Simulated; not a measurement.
## PbTiO3 under a change: pressure 45 GPa

Start from PbTiO3 in the cubic perovskite structure (space group Pm-3m, No. 221; a = 3.9665 Å).

Modification: cell and atoms relaxed at a pressure of 45 GPa.

Level of theory: plane-wave PAW DFT at the PBE level (unnamed code 420 eV), no spin-orbit coupling, earlier PAW set. Settings: 8×8×8 k-points, 0.05 eV Fermi–Dirac smearing.

- Volume per atom = 10.47 Å³ (base 12.48 Å³)
- Density = 9.61 g/cm³ (base 8.06 g/cm³)
- Lattice parameter a = 3.741 Å (base 3.967 Å)
- Shortest interatomic distance = 1.870 Å (base 1.983 Å)
- Enthalpy H = E + PV relative to the base's energy = +3.18 eV/atom
- Band gap = 1.32 eV (base 1.66 eV)
- Width of the top valence band = 1.82 eV (base 1.20 eV)
- Hole mass = 0.18 mₑ along k, 0.70 mₑ across (at X) (base 0.24 mₑ along k, 0.77 mₑ across (at X))
- Valley order (the lowest conduction-band minima on the path, energy above the VBM, named in the base's zone) = X along ⟨100⟩ 1.32 eV; a point along ⟨111⟩, about 0.7 Å⁻¹ from Γ 2.59 eV (base Γ 1.66 eV)

Final structure:

```xyz
5
Lattice="3.7408 0.0000 0.0000 0.0000 3.7408 0.0000 0.0000 0.0000 3.7408" Properties=species:S:1:pos:R:3 pbc="T T T"
Pb     0.0000     0.0000     0.0000
Ti     1.8704     1.8704     1.8704
O      0.0000     1.8704     1.8704
O      1.8704     1.8704     0.0000
O      1.8704     0.0000     1.8704
```

Spin-orbit coupling, missing from the scalar runs, can matter with Pb. Load acts through the strain it causes; cell and atoms are relaxed under it. Effective masses come from finite differences of ±0.01 Å⁻¹. Along k means along the line from Γ to the band edge. Whether these cells are dynamically stable was not tested. No other phases were tried under pressure. All final runs are without spin polarisation. Many cubic perovskites are stable only at high temperature; tilts and polar distortions were not tested. This is not the structure that PbTiO3 has at room temperature and ambient pressure.
